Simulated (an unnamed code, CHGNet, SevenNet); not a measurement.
# MoS₂ (R3m, No. 160; the layered 3R polytype; start mp-1434): properties by level of theory

```csv
level (code),lattice parameter a (Å),c axis length (Å)
CHGNet 0.3.0 (CHGNet),3.194,26.367
CHGNet-r²SCAN (CHGNet),3.185,19.570
SevenNet-l3i5 (SevenNet),3.189,22.706
r²SCAN+rVV10 (unnamed code),3.175,18.588
```

Caveats: the cell moved over 20 % in volume from its start, as the layers drifted apart to about the range of the potential, so c reflects that range and not a bound layer spacing (CHGNet 0.3.0); the training data are PBE and PBE+U, which lack long-range dispersion, so c is only loosely set (SevenNet-l3i5); the relaxation could not lower the start's symmetry, so the cell can be a saddle point above a distorted one (CHGNet 0.3.0, CHGNet-r²SCAN, SevenNet-l3i5, r²SCAN+rVV10). The unnamed code's density-functional and Hartree–Fock values are scalar-relativistic unless marked +SOC, with PAW data made under PBE.

The start mp-1434 is a Materials Project structure. 3R is a real polytype of MoS₂, beside the more common 2H.

The unnamed code is a quantum-chemistry and plane-wave program.
